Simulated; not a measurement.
Data:

```
CdI2
1.0
    4.24216     0.00000     0.06066
   -2.12108     3.67382    -0.03033
    0.09756     0.00000     6.82248
Cd I
1 2
Direct
  0.00000   0.00000   0.00000
  0.32607   0.66711   0.25354
  0.67393   0.33289   0.74646
```

No spin polarisation.

Calculations: unnamed code, PBE-D3(BJ), PAW, cutoff 420 eV, scalar-relativistic without spin-orbit coupling. Γ-centred 9×9×5 mesh, Fermi–Dirac width 0.05 eV.

Question: What gap character does the calculation give?

Answer: Indirect, k = (0.111, -0.111, -0.200) in the run's primitive reciprocal basis → k = (0.444, 0, -0.400) in the run's primitive reciprocal basis.

Question: Predict the stress (xx, yy, zz, yz, xz, xy; compression positive).

Answer: (0.01, 0.01, 0.03, -0.02, -0.16, 0.03) GPa.

Question: Predict the band gap.

Answer: 2.27 eV.

With I present, leaving out spin-orbit coupling can change the band edges. The cells carry an imposed strain or load. Stability against distortions was not tested. The cell was made from CdI₂ in the CdI2 type structure (space group P-3m1, No. 164; layered, stacked along the Cartesian z axis) by this change: tensor shear ε_xz = +1.43 %.
